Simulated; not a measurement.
# Worked sum: formation energy of the neutral Ti_Si in Si3N4 (P6₃/m)

This concerns the formation energy of the neutral Ti_Si in Si3N4 (P6₃/m). Reaction: Ti (hcp) + 24 Si3N4 (P6₃/m) → cell A + Si (diamond).

A: a supercell of 168 sites of Si3N4 (P6₃/m) with Ti on a Si site (4 N at 1.88–1.89 Å); spin state with PBE: run without spin.

Method: PAW, neutral cells at 0 K with nuclei at rest, on structures from PBE. The program runs with its default PAW set. Larger cells are relaxed from a start prepared with the learned potential CHGNet, on a coarser mesh till forces fall under 0.03 eV/Å, which some starts already meet. A dispersion term (D3(BJ), or D4 for r2SCAN) was computed beside these levels and is taken off wherever the name lacks it. Mesh and cell size may move defect energies by 0.1 eV or more. The value holds for the reservoirs listed; other chemical potentials shift it. Cell A has symmetry Pm within 0.02 Å and got no random move, so less symmetric positions, which may lie lower, weren't tried.

Total energies of the cells in eV, at zero smearing width. They compare only within one column; the weights balance every element.

```json
[
 {"cell": "A: Si3N4:Ti_Si", "atoms": "168", "weight": "+1", "PBE": "-84685.39450"},
 {"cell": "Si (diamond)", "atoms": "2", "weight": "+1/2", "PBE": "-1271.61962"},
 {"cell": "Ti (hcp)", "atoms": "2", "weight": "−1/2", "PBE": "-4999.33129"},
 {"cell": "Si3N4 (P6₃/m)", "atoms": "168", "weight": "−1", "PBE": "-82821.68674"}
]
```

PBE: (-84685.39450) + 1/2 × (-1271.61962) − 1/2 × (-4999.33129) − (-82821.68674) = 0.148 eV.

What follows from the PBE value: The value above is the Si-rich limit, with Si (diamond) as reservoir. The host forms with -1.06 eV/atom at this level, so before it gives way to its other element Δμ(Si) can go down to -1.06 × 7/3 = -2.47 eV (other compounds may narrow the range). The defect releases 1 Si, so the Si-poor limit is 0.15 + 1 × (-2.47) = -2.32 eV with Ti still held at the chemical potential of its metal. Under such nitrogen-rich conditions Ti metal would turn into TiN, which lowers Ti's chemical potential and raises the formation energy, so the negative value doesn't show that Ti enters the host freely.
